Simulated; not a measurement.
Band offsets of HgTe less CdTe at a (001) junction, both in the zinc blende type on the lattice of InSb strained by +1 %, plain interfaces, from a 6/6 superlattice relaxed at PBE. Every level ran on that geometry; hybrids on coarser meshes. Unstrained HgTe is a semimetal with inverted bands, and its junction with CdTe is usually called type III; "type I" here says only that both edges of the strained HgTe lie within the gap of CdTe.

Values marked by level come from PBE (plane waves to 420 eV, PAW); HSE06 (plane waves to 420 eV, PAW); HSE06 with spin-orbit coupling (plane waves to 420 eV, PAW). Geometries and values that name no level are of the first. Values not marked SOC have no spin–orbit coupling. Its k-point mesh 7×7×1, Fermi–Dirac width 0.01 eV. HSE06 ran on meshes of its own (4×4×3, 4×4×1); its edges and gaps are taken over the mesh and over extra points off it, mostly where PBE has its edges.

| level | valence offset (eV) | conduction offset (eV) | alignment |
|---|---|---|---|
| HSE06 | +0.50 | – | – |
| HSE06+SOC | +0.51 | -0.50 | type I |

Question: Why is there no PBE row?

Answer: PBE closes the gap, or all but closes it, in a layer or in the superlattice, so band counts don't tell its edges and its line-up can't be trusted.
